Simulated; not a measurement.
Terminations of the (111)A surface of zinc-blende ZnS (Zn plane on top), measured from the surface '2x2 with 2 H on 4 top atoms'. Atoms come from or go to: Al: fcc Al, Br: ½ Br2(g), F: ½ F2(g), H: ½ H2(g), In: tetragonal indium, Mg: hcp Mg, O: ½ O2(g), S: ⅛ S8(g), Zn: hcp Zn. ΔE is the energy of forming the row's surface from that one (negative: more stable at these reservoirs); the vacuum level's shift is aligned on the shared bottom. No zero-point or thermal terms. These are constructed structures in small cells; real faces may alloy, dewet or reconstruct in larger ones, and not all known structures of the face are among them. Slabs of about 13 Å with all that they carry, Fermi-Dirac smearing of 0.025 eV. Bottom of the slabs: H caps. Relaxed from the named starts with such symmetry as they have, on meshes of like density; energies extrapolated to zero smearing; no spin-orbit coupling, no U. Spin-polarised runs, if any, are marked in brackets, and their order is one that fits the cell; the others ran without spin. Where a second, spin-polarised start was run, the lower counts. A dash marks a value that is undefined for that row (no clear gap, or no work function of a gapped slab) or was not read reliably on its mesh.

These are PBE (plane waves to 420 eV, PAW) values and carry that method's errors.

```
surface                                            atoms added per 1x1  ΔE per 1x1 (eV)  slab gap (eV)  shift of the vacuum level (eV)  work function (eV)
-------------------------------------------------  -------------------  ---------------  -------------  ------------------------------  ------------------
F on every top atom                                       +1 F, -0.5 H            -1.99              –                            3.73               10.52
2x2 with 3 H on 4 top atoms [spin, 1.0 μB a cell]              +0.25 H             0.46              –                            0.33                   –
2x2 O adatom at H3                                     -0.5 H, +0.25 O            -0.31           1.69                           -1.04                   –
2x2 Zn adatom at H3                                   -0.5 H, +0.25 Zn             0.55              –                           -1.27                3.79
2x2 Mg adatom at T4                                   -0.5 H, +0.25 Mg       (withheld)           0.84                           -1.85                   –
2x2 In adatom at H3 [spin, 1.0 μB a cell]             -0.5 H, +0.25 In             0.41           0.34                           -1.43                   –
2x2 with 2 H on 4 top atoms                                       none             0.00           2.40                            0.00                   –
H on every top atom                                             +0.5 H             0.93              –                            0.72                   –
Zn trimer, 2x2                                        -0.5 H, +0.75 Zn             0.56           0.68                           -1.62                   –
Br on every top atom                                     +1 Br, -0.5 H            -0.98              –                            0.27                7.07
S trimer, 2x2 (1 S–S bonds broke)                      -0.5 H, +0.75 S            -0.50           1.72                            0.10                   –
2x2 Al adatom at H3 [spin, 1.0 μB a cell]             +0.25 Al, -0.5 H             0.55     (withheld)                           -1.39                   –
```

Question: Some entries are withheld; supply them.

Answer: 
- 2x2 Mg adatom at T4, ΔE per 1x1 (eV): 0.37
- 2x2 Al adatom at H3 [spin, 1.0 μB a cell], slab gap (eV): 0.40
